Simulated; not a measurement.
Step by step: formation energy of KC12 (Fmmm) from the elements

Subject: the formation energy of KC12 (Fmmm) from the elements. Reaction: K (bcc) + 12 C (graphite) → KC12 (Fmmm). Negative: the products are lower in energy. The value is per atom of the solid.

KC12 (Fmmm), 39 atoms in the primitive cell; this is a fulleride, with potassium between closed carbon cages, and not graphite with potassium between its layers. The structure is built by hand and hasn't been matched to a measured one. Conventional cell: a = 10.8710 Å, b = 13.0533 Å, c = 13.5371 Å, α = 90.00°, β = 90.00°, γ = 90.00°.

Method: PAW, neutral cells at 0 K with nuclei at rest, on structures from PBE+D3(BJ). The program runs with its default PAW set. Larger cells are relaxed from a start prepared with the learned potential CHGNet, on a coarser mesh till forces fall under 0.03 eV/Å, which some starts already meet.

Total energies of the cells in eV, at zero smearing width. They compare only within one column; the weights balance every element.

```json
[
 {"cell": "KC12 (Fmmm)", "atoms": "39", "weight": "+1", "PBE+D3(BJ)": "-13633.21419"},
 {"cell": "K (bcc)", "atoms": "1", "weight": "−3", "PBE+D3(BJ)": "-1537.90145"},
 {"cell": "C (graphite)", "atoms": "4", "weight": "−9", "PBE+D3(BJ)": "-1004.33912"}
]
```

PBE+D3(BJ): (-13633.21419) − 3 × (-1537.90145) − 9 × (-1004.33912) = 19.542 eV; dividing by 39 atoms gives 0.50 eV/atom.

What follows from the PBE+D3(BJ) value: A formula unit of KC12 has 13 atoms, so it forms with 0.5011 × 13 = 6.514 eV, or 628.5 kJ/mol at 96.485 kJ/mol per eV.
